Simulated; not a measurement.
**Effective masses and thermopower of SnS$_{2}$ (P-3m1)**

Here is the system:

```
CELL_PARAMETERS angstrom
      3.66280     0.00000     0.00000
     -1.83140     3.17208     0.00000
      0.00000     0.00000     6.00743
ATOMIC_POSITIONS crystal
  Sn 0.00000 0.00000 0.00000
  S  0.33333 0.66667 0.24334
  S  0.66667 0.33333 0.75666
```

All values below come from r2SCAN+D4 with spin-orbit coupling, rigid bands (plane waves, PAW). How the cell was made: cell and atoms relaxed with r2SCAN+d4.

```json
{
 "band_gap": "1.79 eV",
 "electron conductivity mass (300 K, dilute)": "0.38 (x), 0.38 (y), 1.12 (z) mₑ",
 "hole conductivity mass (300 K, dilute)": "3.9 (x), 3.9 (y), 0.58 (z) mₑ",
 "effective density of states N_c (300 K)": "6.6e19 cm⁻³",
 "effective density of states N_v (300 K)": "4.2e20 cm⁻³",
 "density_of_states_mass_electrons": "1.91 mₑ",
 "density_of_states_mass_holes": "6.6 mₑ",
 "Seebeck coefficient, n-type 1e19 cm⁻³, 300 K": "-371 μV/K",
 "best n-type power factor at 300 K for τ = 10 fs (best axis; densities from 1e16 to 1e21 cm⁻³ tried, whether or not they can be reached)": "29 μW/(cm·K²) at 3e20 cm⁻³",
 "Seebeck coefficient, p-type 1e19 cm⁻³, 300 K": "530 μV/K",
 "best p-type power factor at 300 K for τ = 10 fs (best axis; densities from 1e16 to 1e21 cm⁻³ tried, whether or not they can be reached)": "45 μW/(cm·K²) at 3e20 cm⁻³"
}
```

Rigid bands; masses and Seebeck coefficients take one relaxation time τ for all states and one kind of carrier; polarons and phonon drag are left out. Geometry: cell and atoms relaxed with r2SCAN+D4.
